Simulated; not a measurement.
Base system: La$_{2}$O$_{3}$ (space group P-3m1, No. 164; a = 3.940 Å, c = 6.188 Å).

Method: PBE, PAW, cutoff 420 eV, no SOC, earlier PAW set.

Carriers are added at fixed cell with a uniform background, and the atoms are relaxed. All runs are without spin polarisation, so a magnetic state of the carriers was not tried; the Fermi–Dirac width is that of 300 K.

One change was made to it. Results:

| quantity | base | after |
|---|---|---|
| gap character | indirect, L → M | indirect, H–A (21 % along) → M |
| Fermi level relative to the doped band's edge (positive inside the band; to 0.05 eV) | – | +0.10 eV |
| gap between the host's bands | 3.83 eV | 4.08 eV |

What was done to the base?
A. holes 3.0×10^21 cm⁻³
B. holes 5.0×10^21 cm⁻³
C. electrons 7.0×10^21 cm⁻³
D. electrons 2.0×10^21 cm⁻³
E. holes 2.0×10^21 cm⁻³

B, holes 5.0×10^21 cm⁻³. For comparison, the gap between the host's bands in the other runs: electrons 7.0×10^21 cm⁻³ gives 3.78 eV; holes 2.0×10^21 cm⁻³ gives 3.94 eV; holes 3.0×10^21 cm⁻³ gives 3.99 eV; electrons 2.0×10^21 cm⁻³ gives 3.84 eV.

Charged cell with a jellium background: band edges are those of the host's band count, energies are not comparable with the neutral cell, and many-body gap narrowing is missing. No phonon test of stability was made.
